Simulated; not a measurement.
**Response to strain in CsSnI3**

Take CsSnI₃ in the cubic perovskite structure (space group Pm-3m, No. 221; a = 6.271 Å) as the base. Axes: x, y, z lie along the cube axes.

Strains are applied to the cell and any free atomic positions relax; under biaxial strain the out-of-plane vector relaxes too.

The values are results of PBE, PAW, 420 eV (no spin-orbit coupling), not measurements.

Notes on the quantities. energy relative to the base: free energy F.

```csv
"biaxial strain, plane normal [001], relaxed out of plane (%)",energy relative to the base (meV/atom)
0,0.0
0.6,?
1.2,1.0
1.8,2.7
2.4,5.2
3,8.3
```

Problem. Fit ΔE = Aε² + Bε³ (ε in %) to the rows shown and predict the withheld row.

Solution. Least squares on the printed values gives A = 0.701 and B = 0.076 meV/atom (largest residual 0.1 meV/atom); this predicts 0.3 meV/atom, and the run gives 0.0 meV/atom, 0.3 lower.

Stability against distortions was not tested. Many cubic perovskites are stable only at high temperature; tilts and polar distortions were not tested.
